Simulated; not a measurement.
**Effect of biaxial strain +2.00 %, plane normal [001], relaxed out of plane on Pd**

Consider Pd in the fcc (Cu type) structure (space group Fm-3m, No. 225; a = 3.945 Å; relaxed with 0.1 eV smearing). Axes: x, y, z lie along the cube axes.

Perturbation: biaxial strain +2.00 %, plane normal [001], relaxed out of plane (Cartesian); in-plane vectors clamped, the third vector and the atoms free.

The values are results of PBE, PAW, 420 eV (no spin-orbit coupling), not measurements. k-mesh 29×29×29 (Γ-centred); smearing 0.1 eV (Fermi–Dirac).

```tsv
quantity	base	changed	shift
volume per atom	15.35 Å³	15.50 Å³	+0.15 Å³
space group	Fm-3m (No. 225)	I4/mmm (No. 139)	–
shortest interatomic distance	5.272 bohr	5.248 bohr	-0.024 bohr
energy relative to the base (free energy F)	0 meV/atom	+4.4 meV/atom	+4.4 meV/atom
pressure (mean of the normal stresses, compression positive)	0.0 GPa	-1.4 GPa	-1.4 GPa
band gap	zero	zero	–
out-of-plane strain	–	-2.97 %	–
ratio −ε⊥/ε∥	–	1.49	–
mean in-plane stress (compression positive)	–	-2.1 GPa	–
```

Final structure (turned so that z lies along the plane normal):

```
CELL_PARAMETERS angstrom
      2.84568     0.00000     0.00000
      0.00000     2.84568     0.00000
      1.42284    -1.42284     1.91413
ATOMIC_POSITIONS crystal
  Pd 0.00000 0.00000 0.00000
```

Cost of the whole job for the changed cell (relaxation, final SCF and bands): roughly 110 core-seconds.

Stability against distortions was not tested. All final runs are without spin polarisation.
